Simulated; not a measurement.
## PBE against r2SCAN: SrTiO3, Sr → Ca

Base system: SrTiO3 in the cubic perovskite structure (space group Pm-3m, No. 221; a = 3.936 Å).

(Cell as relaxed with PBE.)

Levels (PAW): PBE (420 eV, scalar-relativistic without spin-orbit coupling); r2SCAN (500 eV, spin-orbit coupling left out).

Each level relaxes its own structure.

```csv
base,PBE,r2SCAN
volume per atom,12.20 Å³,11.93 Å³
lattice parameter a,3.936 Å,3.907 Å
band gap,1.84 eV,2.26 eV
```

One thing is altered: full substitution Sr → Ca, then cell and atoms are relaxed.

```tsv
quantity	PBE	r2SCAN
smallest direct gap	2.35 eV	2.80 eV
volume per atom	11.70 Å³	11.43 Å³
shift of the gap caused by the change	+0.05 eV	+0.06 eV
```

PBE's smallest direct gap lies 0.45 eV below r2SCAN's; PBE's volume per atom lies 0.27 Å³ above r2SCAN's (2.4 %). Neither level is exact; r2SCAN is the comparison here, not a measurement.

Whether these cells are dynamically stable was not tested. All final runs are without spin polarisation. Many cubic perovskites are stable only at high temperature; tilts and polar distortions were not tested.
